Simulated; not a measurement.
Response to strain in hypothetical cubic perovskite TlSbO3

The reference is TlSbO3 in the cubic perovskite structure (space group Pm-3m, No. 221; a = 4.0502 Å; a hypothetical phase, not in the database extracts checked). Axes: x, y, z lie along the cube axes.

Strains are applied to the cell and any free atomic positions relax.

The values are results of plane-wave PAW DFT at the r2SCAN level (unnamed code 500 eV), no SOC, not measurements.

Candidates:
(a) uniaxial strain ε_zz = −0.68 %
(b) uniaxial strain ε_xx = +1.08 %
(c) uniaxial strain ε_xx = −1.32 %

Notes on the quantities. energy relative to the base: free energy F.

Question: Order them by energy relative to the base, lowest first.

Answer: (a) uniaxial strain ε_zz = −0.68 % (+0.5 meV/atom), (b) uniaxial strain ε_xx = +1.08 % (+1.3 meV/atom), (c) uniaxial strain ε_xx = −1.32 % (+2.1 meV/atom)

Without a gap, meshes like the base's 12×12×12 leave anisotropic stresses uncertain by several tenths of a GPa, and small strain energies with them. Whether these cells are dynamically stable was not tested. The final runs are not spin-polarised. Many cubic perovskites are stable only at high temperature; tilts and polar distortions were not tested.
